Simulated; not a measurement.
We consider chalcopyrite LiInTe2, described by r²SCAN-D4 (plane waves, PAW).

Numerical settings: plane-wave cutoff 560 eV, 8×8×8 k mesh, Fermi–Dirac smearing 0.01 eV, scalar-relativistic PAW data made under PBE.

Energies at three volumes about the minimum:

```csv
V (Å³/atom),E − E_lowest (meV/atom)
32.211,1.15
32.868,0.00
33.526,1.08
```

Q: Fit a parabola by hand: where is the minimum, and what is the bulk modulus?

A: Slopes: (0.00 − 1.15)/(32.868 − 32.211) = -1.750 and (1.08 − 0.00)/(33.526 − 32.868) = 1.641 meV/Å³. Curvature E″ = 2 × (1.641 − (-1.750))/(33.526 − 32.211) = 5.157 meV/Å⁶. From the middle of the first interval, the slope vanishes at V0 = 32.5395 − (-1.750)/5.157 = 32.879 Å³/atom. B = V0 E″ = 32.879 × 5.157 meV/Å³ × 0.1602 GPa per meV/Å³ = 27.2 GPa. The full Birch–Murnaghan fit to all volumes gives V0 = 32.865 Å³/atom and B0 = 27.1 GPa.

Shape and atoms are relaxed at each volume.

Note: the bulk modulus comes from volumes at which shape and atoms were relaxed.
